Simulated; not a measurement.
Abridged output:

```
Relaxation: its limit of steps is 45 (relax.max_steps)
Pseudopotential: W, paw, valence charge 14
Pseudopotential: Si, paw, valence charge 4
Pseudopotential: H, paw, valence charge 1
Crystal: 10 atoms, lattice volume = 120.735 Å³
Basis set: ecut = 500 eV, 3071 PW (Γ), exchange–correlation on 144×144×216 points (64 copies of the dense FFT grid, shifted against one another)
Bands: 44, of which v1, the nominal top of the filled ones, is band 34 counted from 1 (33 counted from 0)
Symmetry: 1 space group operations
k-points: 365 of 729 (time reversal used)
Functional: x = r2scan, c = r2scan; τ floored in thin density (d = 2e-4 eV/Å³)
SCF iter   1: F=—  HF=-35042.071425 eV  |F-HF|=—  |Δ(HF+E_count)|=         —  Δρ=1.01e-2  dr2=1.90e-1  dr2_τ=3.08e-1  ethr=1.77e-3  ⟨swp⟩=8.0  Hψ=77138  notcnv=0  defer=80
SCF iter   2: F=—  HF=-35042.246402 eV  |F-HF|=—  |Δ(HF+E_count)|=   1.75e-1  Δρ=4.87e-3  dr2=2.37e-2  dr2_τ=3.45e-3  ethr=2.83e-4  ⟨swp⟩=2.4  Hψ=30072  notcnv=0  defer=933
SCF 1 converged in 9 iterations: F = -35042.248618 eV  dr2 = 9.46e-10
relax step   1: F+E_penalty+E_count = -35042.24861771 eV  Δ(F+E_penalty+E_count) = +0.000e0 eV  max|allowed force component| = 2.670e0 eV/Å  Δτ_max = 0.0000 Å  (9 SCF iters, accepted)
Crystal: 10 atoms, lattice volume = 120.735 Å³
SCF iter   1: F=—  HF=-35042.127675 eV  |F-HF|=—  |Δ(HF+E_count)|=         —  Δρ=1.10e-2  dr2=3.67e-1  dr2_τ=2.24e0  ethr=5.54e-4  ⟨swp⟩=1.2  Hψ=58371  notcnv=0  defer=937
SCF iter   2: F=—  HF=-35042.681759 eV  |F-HF|=—  |Δ(HF+E_count)|=   5.54e-1  Δρ=6.54e-3  dr2=1.08e-1  dr2_τ=2.27e-3  ethr=5.47e-4  ⟨swp⟩=2.6  Hψ=29389  notcnv=0  defer=938
SCF 2 converged in 10 iterations: F = -35042.658584 eV  dr2 = 5.77e-10
relax step   2: F+E_penalty+E_count = -35042.65858398 eV  Δ(F+E_penalty+E_count) = -4.100e-1 eV  max|allowed force component| = 3.330e-1 eV/Å  Δτ_max = 0.0893 Å  (10 SCF iters, accepted)
Crystal: 10 atoms, lattice volume = 120.735 Å³
SCF iter   1: F=—  HF=-35042.661914 eV  |F-HF|=—  |Δ(HF+E_count)|=         —  Δρ=2.33e-3  dr2=7.27e-3  dr2_τ=6.20e-2  ethr=5.65e-4  ⟨swp⟩=3.1  Hψ=31365  notcnv=0  defer=973
SCF iter   2: F=—  HF=-35042.681087 eV  |F-HF|=—  |Δ(HF+E_count)|=   1.92e-2  Δρ=1.46e-3  dr2=2.89e-3  dr2_τ=2.97e-5  ethr=1.08e-5  ⟨swp⟩=2.0  Hψ=29275  notcnv=0  defer=971
SCF 3 converged in 9 iterations: F = -35042.680761 eV  dr2 = 2.25e-10
relax step   3: F+E_penalty+E_count = -35042.68076086 eV  Δ(F+E_penalty+E_count) = -2.218e-2 eV  max|allowed force component| = 1.684e-1 eV/Å  Δτ_max = 0.0453 Å  (9 SCF iters, accepted)
[...]
  atom   3  W      0.00221475     0.00478955    -0.00475466
  atom   4  Si     0.00100945    -0.00101957     0.00025282
  atom   5  Si     0.00525438     0.00303450     0.00336967
  atom   6  Si    -0.00529124    -0.00340600     0.00082756
  atom   7  Si    -0.00275862    -0.00243780    -0.00065065
  atom   8  Si     0.01031851     0.00431537    -0.00114674
  atom   9  Si    -0.00476321    -0.00227708    -0.00241316
  atom  10  H     -0.00076472     0.00101990     0.00004819
--- Stress (GPa, compression-positive) ---
        7.114391       0.034785       0.001569
        0.034785       6.199836       0.002737
        0.001569       0.002737       7.009227
  P = ⅓ Tr σ = 6.7745 GPa (67.745 kbar)
--- Relaxed structure (10 steps of the walk, 10 accepted, 0 SCFs on fresh bases) ---
  atoms:
    - { symbol: W, position: [-0.011609859033070885, -0.011539660138329867, 4.866999368476884e-5] }
    - { symbol: W, position: [0.6516461984586422, 0.32158091630016006, 0.3320704633254348] }
    - { symbol: W, position: [0.3216161141419849, 0.6517602521333652, 0.6680269874443072] }
    - { symbol: Si, position: [0.32396313826504736, 0.3239779741997401, 2.558798015974714e-5] }
    - { symbol: Si, position: [-0.008418006050921356, 0.6528514376801233, 0.3304911385871274] }
    - { symbol: Si, position: [0.6528909893328343, -0.008378147281185688, 0.669629238100564] }
    - { symbol: Si, position: [0.6549753993088478, 0.654952011138749, 9.798166140572259e-5] }
    - { symbol: Si, position: [0.33967195315157866, 0.9783192093290916, 0.3192593218096877] }
    - { symbol: Si, position: [0.9783540072237993, 0.33971225607016114, 0.6807609812932274] }
    - { symbol: H, position: [0.10060800890125685, 0.10067833806812507, 0.4999998843044008] }
```

Problem. What was computed, and what are the main results?

Solution. W3Si6H, 10 atoms in the cell, with r2SCAN, PAW, 500 eV (no spin-orbit coupling). The last SCF converged to F = -35043.173373 eV, or -3504.3173 eV per atom, at a pressure of 6.77 GPa. The total energy compares only with runs of the same code, potentials and settings.

The cell is small, so the values are those of an ordered compound at a high defect concentration; dilute-limit values will differ. The final runs are not spin-polarised. The cell was made from WSi₂ (space group I4/mmm, No. 139) by this change: H interstitial (started 1.61 Å from the nearest host atom). The defect cell is not spin-polarised.

Keys are those of the program.
